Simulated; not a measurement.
The parent structure is CsGeCl3 (space group R3m, No. 160; a = 7.488 Å, c = 9.225 Å (hexagonal axes); a cell from a computed database, its experimental status unchecked). Axes: x lies along a and z along c of the hexagonal cell.

Levels (PAW): PBEsol (420 eV, no SOC); r2SCAN (500 eV, without spin-orbit coupling).

Its gap is 1.33 eV with PBEsol and 1.67 eV with r2SCAN.

Modification: the cell is compressed by 0.62 % along x with no lateral relaxation, atoms relaxed at fixed cell.

With PBEsol the gap becomes 1.27 eV.

If the r2SCAN correction stayed the same, what would the r2SCAN gap be, and what does the r2SCAN run give?

A rigid correction of +0.34 eV gives 1.61 eV. The r2SCAN run gives 1.60 eV, so the two effects roughly add.

Single points use the geometry relaxed with PBEsol. The cells carry an imposed strain or load. Stability against distortions was not tested.
